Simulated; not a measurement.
## CdSiP2, carrier doping

Base system: CdSiP$_{2}$ in the chalcopyrite structure (space group I-42d, No. 122; a = 5.724 Å, c = 10.582 Å).

Carriers are added at fixed cell with a uniform background; the Fermi–Dirac width is that of 300 K.

Level of theory: PBE (PAW, no spin-orbit coupling).

Notes on the quantities. Fermi level from band edge: Fermi level relative to the doped band's edge (positive inside the band; to 0.05 eV).

```csv
case,gap between the host's bands,Fermi level from band edge
undoped,1.42 eV,–
electrons 2.0×10^21 cm⁻³,1.38 eV,+0.55 eV
electrons 3.0×10^21 cm⁻³,1.36 eV,+0.65 eV
electrons 1.0×10^22 cm⁻³,1.25 eV,+0.95 eV
holes 2.0×10^21 cm⁻³,1.47 eV,+0.25 eV
holes 3.0×10^21 cm⁻³,1.50 eV,+0.30 eV
holes 1.0×10^22 cm⁻³,1.69 eV,+0.50 eV
```

Charged cell with a jellium background: band edges are those of the host's band count, energies are not comparable with the neutral cell, and many-body gap narrowing is missing. Stability against distortions was not tested.
